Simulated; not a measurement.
K₂S (Fm-3m): electron mass 0.363 mₑ, hole mass 12.0 mₑ, dielectric constants ε∞ = 3.24 and ε₀ = 5.78, effective LO phonon energy 30 meV (band masses from PBEsol, rigid bands in cell and atoms relaxed with PBEsol; dielectric constants and zone-centre modes from LDA on its own relaxed cell).

Task: Estimate a shallow donor's binding energy, its radius and the Mott density in the hydrogenic model.

Result: E_d = 13.606 eV × m/ε₀² = 148 meV and a = 0.0529 nm × ε₀/m = 0.843 nm; n^(1/3) a = 0.26 gives 2.9e19 cm⁻³. The orbit is only a few bonds wide, so central-cell and polaron corrections will be large.

Task: Bracket the exciton binding energy.

Result: The reduced mass is 0.352 mₑ, which gives 143 meV with ε₀ and 457 meV with ε∞. Both lie over the phonon energy, so the ions can't follow and ε∞ is the better guide.

Isotropic masses (harmonic means over directions) and a parabolic band; the masses carry the functional's gap error.

Formula and space group known from diffraction (Crystallography Open Database), not checked to be the room-temperature form: K2S (Fm-3m).
